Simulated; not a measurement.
Consider KCl in the rock salt structure (space group Fm-3m, No. 225; a = 6.381 Å). Axes: x, y, z lie along the cube axes.

Calculations: PBE (PAW; 420 eV plane waves; no SOC).

Perturbation: the cell is stretched by 1.00 % along z with no lateral relaxation; the atoms relax in the strained cell.

Predict the stress tensor and what it implies for the stiffness.

Stress of the strained cell less that of the base (GPa, compression positive):
```
  -0.06    0.00    0.00
   0.00   -0.06    0.00
   0.00    0.00   -0.34
```

Then −Δσ_ii/ε with ε = 0.0100 gives relaxed-ion elastic constants: C33 ≈ 34 GPa.

Stability against distortions was not tested.
